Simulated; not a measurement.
**TiN, response to strain**

The reference is TiN in the rock salt structure (space group Fm-3m, No. 225; a = 4.2474 Å; relaxed with 0.1 eV smearing). Axes: x, y, z lie along the cube axes.

Strains are applied to the cell and any free atomic positions relax; under biaxial strain the out-of-plane vector relaxes too.

Computed with PBE (PAW; 420 eV plane waves; no spin-orbit coupling), earlier PAW set.

Candidates:
(a) isotropic strain −0.54 %
(b) biaxial strain −2.49 %, plane normal [001], relaxed out of plane
(c) isotropic strain +1.27 %

Notes on the quantities. energy relative to the base: free energy F.

**Question.** Order them by energy relative to the base, highest first.

**Answer.** (b) biaxial strain −2.49 %, plane normal [001], relaxed out of plane (+27 meV/atom), (c) isotropic strain +1.27 % (+11 meV/atom), (a) isotropic strain −0.54 % (+2.2 meV/atom)

Stability against distortions was not tested. The final runs are not spin-polarised. An odd electron count without spin: TiN.
